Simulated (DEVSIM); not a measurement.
Structure: Co/ZrO2/SiO2/p-Si capacitor, at 300 K.

```tsv
layer (left to right)	material	thickness (nm)	Na (cm⁻³)
1	ZrO2	3.40	-
2	SiO2	0.640	-
3	Si	2400	5.9e16
```

Metal gate on the left, work function 5 eV. Fixed charge at the semiconductor interface 0 cm⁻² (in units of +e); interface traps 1.4e12 cm⁻² eV⁻¹, uniform in energy, neutral level at 0.5 of the gap above the valence band.

The device is made up for the run: typed textbook-type constants, with dimensions and the other settings drawn at random. Values at 300 K.

```csv
parameter,ZrO2,SiO2,Si
gap (eV),5.7,9,1.124
affinity (eV),2.6,0.9,4.05
permittivity,25,3.9,11.7
Nc (cm⁻³),-,-,2.86e19
Nv (cm⁻³),-,-,3.1e19
```

Model (solved in DEVSIM): 1D Poisson equation in equilibrium, Boltzmann statistics, complete ionisation; no quantum confinement or tunnelling. Metal contacts follow the ideal Schottky-Mott rule: no Fermi-level pinning, no interface dipoles.

Task: Give the band bending (positive: bands bend down) and minority sheet density.

Result: 
```
Vg (V)  ψs (V)  minority carriers (cm⁻²)
------  ------  ------------------------
-0.3    -0.138                     < 1e8
0        0.034                     < 1e8
0.3      0.295                     < 1e8
0.6      0.565                     < 1e8
0.9      0.834                    4.2e10
```
